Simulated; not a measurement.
A structure of In-slab on MoS2 (a run towards one local minimum of the spacing) (MoS2 trigonal-prismatic (1H); facing atoms over hollows or bridges; layers strained to one cell) off equilibrium:

```xyz
7
Lattice="3.1540 0.0000 0.0000 -1.5770 2.7314 0.0000 0.0000 0.0000 32.1610" Properties=species:S:1:pos:R:3 pbc="T T T"
S      1.5770     0.9105     9.0000
Mo     0.0000     1.8209    10.5600
S      1.5770     0.9105    12.1200
In     0.0000     0.0000    15.0200
In     0.0000     1.8209    17.7335
In     1.5770     0.9105    20.4471
In     0.0000     0.0000    23.1606
```

These are PBE+D3(BJ) (plane waves to 420 eV, PAW) values and carry that method's errors. No spin–orbit coupling; the runs are not spin-polarised. Its k-point mesh 15×15×1, Fermi–Dirac width 0.05 eV. A dipole correction is on.

Question: What forces act on the atoms (eV/Å, in the order given)?

Answer: 
```tsv
atom	Fx	Fy	Fz
S1	0.000	0.000	-0.178
Mo2	0.000	0.000	-0.084
S3	0.000	0.000	0.233
In4	0.000	0.000	-0.209
In5	0.000	0.000	0.198
In6	0.000	0.000	-0.159
In7	0.000	0.000	0.199
```
